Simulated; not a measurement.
```yaml
crystal:
  lattice:
    - [3.94120, 0.00000, 0.00000]
    - [0.00000, 5.57372, 0.00000]
    - [0.00000, 0.00000, 27.06000]
  atoms:
    - { symbol: Mg, position: [0.00000, 0.00000, 0.99817] }
    - { symbol: Se, position: [0.00000, 0.50000, 0.00049] }
    - { symbol: Mg, position: [0.50000, 0.50000, 0.07285] }
    - { symbol: Se, position: [0.50000, 0.00000, 0.07182] }
    - { symbol: Mg, position: [0.00000, 0.00000, 0.14307] }
    - { symbol: Se, position: [0.00000, 0.50000, 0.14348] }
    - { symbol: Mg, position: [0.50000, 0.50000, 0.21496] }
    - { symbol: Se, position: [0.50000, 0.00000, 0.21496] }
    - { symbol: Mg, position: [0.00000, 0.00000, 0.28685] }
    - { symbol: Se, position: [0.00000, 0.50000, 0.28643] }
    - { symbol: Mg, position: [0.50000, 0.50000, 0.35706] }
    - { symbol: Se, position: [0.50000, 0.00000, 0.35810] }
    - { symbol: Mg, position: [0.00000, 0.00000, 0.43175] }
    - { symbol: Se, position: [0.00000, 0.50000, 0.42943] }
    - { symbol: Sc, position: [0.50000, 0.50000, 0.50361] }
    - { symbol: As, position: [0.50000, 0.00000, 0.50187] }
    - { symbol: Sc, position: [0.00000, 0.00000, 0.57220] }
    - { symbol: As, position: [0.00000, 0.50000, 0.57293] }
    - { symbol: Sc, position: [0.50000, 0.50000, 0.64437] }
    - { symbol: As, position: [0.50000, 0.00000, 0.64398] }
    - { symbol: Sc, position: [0.00000, 0.00000, 0.71496] }
    - { symbol: As, position: [0.00000, 0.50000, 0.71496] }
    - { symbol: Sc, position: [0.50000, 0.50000, 0.78554] }
    - { symbol: As, position: [0.50000, 0.00000, 0.78593] }
    - { symbol: Sc, position: [0.00000, 0.00000, 0.85772] }
    - { symbol: As, position: [0.00000, 0.50000, 0.85699] }
    - { symbol: Sc, position: [0.50000, 0.50000, 0.92631] }
    - { symbol: As, position: [0.50000, 0.00000, 0.92804] }
```

All values below come from PBE (plane waves to 420 eV, PAW). Scalar-relativistic, without spin–orbit coupling. Its k-point mesh 9×7×2, Fermi–Dirac width 0.05 eV.

Q: This cell holds two materials in layers. Name them, and give its gap.

A: A (110) superlattice of 7 layers of MgSe and 7 of ScAs (both in the rock salt type), in-plane lattice that of BaO; the cell holds Mg7Se7Sc7As7.
strain of bulk MgSe held on this lattice, in plane and along the normal: +1.20 %, then -0.61 %
strain of bulk ScAs held on this lattice, in plane and along the normal: +1.64 %, then -1.05 %
PBE gap of the superlattice by band count: none (the bands overlap), so that it is metallic at this level
